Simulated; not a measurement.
Start of a relaxation of fluorite-type CoSi2 (0 0 1) on zinc-blende GaP (0 0 1) (film strained to the substrate, started from cuts of the bulks and a machine-learned relaxation; slabs Ga5P6 and Co4Si8, which can lie off the formulas), prepared with a machine-learned potential:

```
CELL_PARAMETERS angstrom
      3.89423     0.00000    -0.06194
      0.00000     3.89423     0.05979
      0.51586    -1.19639    25.62637
ATOMIC_POSITIONS crystal
  Ga 0.95233 0.17693 0.17687
  Ga 0.45596 0.66429 0.06968
  Ga 0.95308 0.21559 0.39021
  Ga 0.45410 0.69166 0.28356
  Ga 0.45124 0.73675 0.49748
  P  0.95400 0.66825 0.12313
  P  0.44897 0.15647 0.01526
  P  0.95296 0.70393 0.33695
  P  0.45125 0.18143 0.22984
  P  0.94998 0.86926 0.54865
  P  0.45182 0.23365 0.44358
  Co 0.94727 0.17289 0.77229
  Co 0.44826 0.64830 0.66954
  Co 0.94825 0.19404 0.97475
  Co 0.44270 0.68700 0.87343
  Si 0.44950 0.15883 0.72367
  Si 0.94913 0.66356 0.72348
  Si 0.94870 0.53813 0.62098
  Si 0.44830 0.13728 0.62508
  Si 0.44975 0.19821 0.92478
  Si 0.95176 0.68279 0.92674
  Si 0.94480 0.68756 0.82480
  Si 0.44645 0.18228 0.82309
```

Level of theory: PBE (plane waves to 420 eV, PAW). Scalar-relativistic, without spin–orbit coupling; the runs are not spin-polarised. Its k-point mesh 8×8×1, Fermi–Dirac width 0.05 eV.

Held fixed: cell quantities a, b, gamma; free forces relaxed under 0.04 eV/Å.

Question: What does it relax into, and how much energy is released?

Answer: The energy falls by 0.154 eV, and the end has space group P1.

```
CELL_PARAMETERS angstrom
      3.89408     0.00014    -0.07059
      0.00013     3.89410     0.06746
      0.46179    -1.14859    25.80564
ATOMIC_POSITIONS crystal
  Ga 0.95032 0.21354 0.17662
  Ga 0.45006 0.69458 0.06970
  Ga 0.95046 0.25245 0.38975
  Ga 0.45034 0.73214 0.28316
  Ga 0.45074 0.76841 0.49681
  P  0.95021 0.70365 0.12353
  P  0.44988 0.18495 0.01671
  P  0.95045 0.74260 0.33659
  P  0.45039 0.22253 0.23004
  P  0.95094 0.86667 0.55182
  P  0.45055 0.25978 0.44319
  Co 0.94964 0.14182 0.77316
  Co 0.44948 0.60663 0.66952
  Co 0.95001 0.17732 0.97431
  Co 0.45028 0.66196 0.87434
  Si 0.44943 0.11908 0.72354
  Si 0.94936 0.63668 0.72354
  Si 0.94946 0.52991 0.62229
  Si 0.44953 0.09319 0.62308
  Si 0.44973 0.17045 0.92342
  Si 0.94965 0.66939 0.92506
  Si 0.94993 0.64988 0.82428
  Si 0.44970 0.15148 0.82337
```
